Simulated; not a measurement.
Band-edge transport in semiconductors and insulators: GaN (F-43m) under several functionals (unnamed code without spin-orbit coupling). The PBE cell:

```
GaN
1.0
    0.00000     2.27424     2.27424
    2.27424     0.00000     2.27424
    2.27424     2.27424     0.00000
Ga N
1 1
Direct
  0.00000   0.00000   0.00000
  0.75000   0.75000   0.75000
```

| Functional | cell relaxed with | volume (Å³/atom) | band gap | electron conductivity mass | hole conductivity mass | Seebeck coefficient, n-type 1e19 cm⁻³ |
|---|---|---|---|---|---|---|
| PBE | PBE | 11.76 | 1.54 eV | 0.154 mₑ | 0.97 mₑ | -92 μV/K |
| PBEsol | PBEsol | 11.38 | 1.70 eV | 0.167 mₑ | 0.93 mₑ | -98 μV/K |
| r2SCAN | PBEsol | 11.38 | 2.17 eV | 0.182 mₑ | 0.93 mₑ | -106 μV/K |

For the band gap, PBE gives 1.54 eV and r2SCAN 2.17 eV: PBE lies 29 % below.

The PBE and r2SCAN rows stand on cells whose volumes differ by 3.4 %, so the difference holds the effect of the cell as well as that of the functional.

Masses are for dilute carriers at 300 K, harmonic means over directions unless an axis is named. Seebeck coefficients are for the stated density at 300 K, with one relaxation time for all states and whether or not that doping can be reached. Spin-orbit coupling is left out.

GaN (F-43m) is not the form stable at room temperature and pressure; it is a metastable, high-pressure, high- or low-temperature or hypothetical form.
